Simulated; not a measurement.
## Al, point defects

Take an 8-atom supercell of Al in the fcc (Cu type) structure (space group Fm-3m, No. 225; a = 3.9920 Å) at its relaxed geometry as the base.

One neutral defect a cell, atoms relaxed at fixed cell.

Method: r2SCAN (PAW, no SOC).

| case | largest displacement of a host atom from its site in the perfect cell | pressure |
|---|---|---|
| perfect supercell | – | -0.3 GPa |
| Zn on a Al site | 0.00 Å | -0.9 GPa |
| Li interstitial (started 2.00 Å from the nearest host atom) | 0.15 Å | 14.5 GPa |
| Y on a Al site, symmetric start | 0.00 Å | 11.9 GPa |
| In on a Al site | 0.00 Å | 7.2 GPa |
| Al vacancy | 0.00 Å | -1.9 GPa |

The cell is small, so the values are those of an ordered compound at a high defect concentration; dilute-limit values will differ. With a vacancy or a substituted atom, every host atom of this cell sits on an inversion centre, so the displacements of 0.00 Å are forced by symmetry and don't show that the neighbours would stay put in a larger cell. Defects with a symmetric start kept the site's symmetry and may sit on a saddle; the others started slightly shaken. The final runs are not spin-polarised. The perfect supercell's -0.3 GPa comes from the k-mesh: the host was relaxed to zero pressure with 20×20×20 points for its one-atom cell, and the supercells have 7×7×7, which is coarser. Small differences in pressure, as for Zn, are therefore rough.
